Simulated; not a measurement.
## Element substitutions in Tl

The parent structure is Tl in the hcp (Mg type) structure (space group P6_3/mmc, No. 194; a = 3.521 Å, c = 5.603 Å).

Each row replaces one element on all its sites; cell and atoms are relaxed.

Computed with r2SCAN/PAW, scalar-relativistic without spin-orbit coupling, earlier PAW set.

```tsv
variant	shortest interatomic distance	c/a ratio
base	3.461 Å	1.591
Tl → In	3.334 Å	1.648
Tl → Al	2.817 Å	1.653
Tl → Pb	3.514 Å	1.651
```

Stability against distortions was not tested. For In and Al in this form, whether it has been made was not checked. This is not the structure that In has at room temperature and ambient pressure. This is not the structure that Al has at room temperature and ambient pressure. This is not the structure that Pb has at room temperature and ambient pressure.
